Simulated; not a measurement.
Hypothetical P6_3/mmc PbS, thickness series

Take PbS (space group P6_3/mmc, No. 194; a = 4.951 Å, c = 5.916 Å; a hypothetical phase, not in the database extracts checked) as the base. Axes: x lies along a and z along c of the hexagonal cell.

Free-standing slabs (4 atom(s) a layer) normal to the y axis with 15 Å of vacuum; in-plane cell held at bulk.

The values are results of Kohn–Sham DFT with the PBEsol functional, run with PAW and 420 eV plane waves, no SOC, not measurements.

Notes on the quantities. excess energy per area of both faces: slab less bulk energy over the cell's area: twice a surface energy; layer's space group: with vacuum.

```csv
variant,excess energy per area of both faces,layer's space group,gap character,smallest direct gap
base,–,–,–,1.29 eV
1 layer,–,Pmmn (No. 59),[?],–
2 layers,0.53 J/m²,Pmma (No. 51),[?],1.30 eV
3 layers,0.55 J/m²,Pmmn (No. 59),"indirect, k = (0.286, -1/2, 0) in the run's primitive reciprocal basis → Y",1.23 eV
4 layers,0.55 J/m²,Pmma (No. 51),"indirect, X–S (60 % along) → X",1.22 eV
```

Problem. Complete the table.

Solution. 
- 1 layer, gap character: direct at Y–Γ (17 % along)
- 2 layers, gap character: indirect, Y → X

Slab and bulk use different k-meshes, which limits the precision of the excess energy. Spin-orbit coupling, missing from the scalar runs, can matter with Pb. Whether these cells are dynamically stable was not tested. The base started in P6_3mc and relaxed to P6_3/mmc at this level. Labels are those of the standard path for the cell's own space group.
